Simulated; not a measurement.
CH4 on the 1x1 (101) surface of anatase TiO2 (cut with top plane O), one in a 2x1 cell, started at the site 'hollow O-O-O over O at depth 4.4 Å'

Host crystal: anatase TiO2, with a band gap (PBE, scalar-relativistic without spin-orbit coupling).

All values below come from PBE with D3(BJ) dispersion (plane waves to 420 eV, PAW).

Set-up: 41 atoms, 9.4 Å thick at the start under the adsorbate (thin: gaps and levels are the slab's own); mesh 3x4x1; 0.01 eV smearing; dipole correction on; 14 atoms held, the rest relaxed; no symmetry held; no spin, no spin-orbit, no U. At the end no host atom lies within bonding distance. In D3-corrected PBE it is, or lies within 0.03 eV of, the lowest of the starts that converged.

```json
{
 "adsorption energy against CH4(g)": "-0.24 eV",
 "gap_of_the_slab_on_its_k_mesh": "2.53 eV",
 "highest_filled_level_below_the_top_vacuum_level": "7.24 eV",
 "change_of_the_step_from_the_bottom_to_the_top_vacuum_level_against_the_clean_slab": "-0.27 eV",
 "energy_released_by_relaxation": "0.50 eV",
 "height of the binding atom over the mean of the host atoms within 0.3 Å of the top one": "4.065 bohr",
 "nearest_host_atoms_of_the_binding_atom": "Ti at 3.29 Å, O at 3.44 Å, O at 3.57 Å",
 "largest_move_of_a_host_atom": "0.08 Å",
 "note": "in the relaxation the adsorbate left its starting site by 3.2 Å",
 "cost": "around 100 core-minutes (rough)"
}
```

A negative adsorption energy means that the adsorbate is more stable on the surface than in its reference.
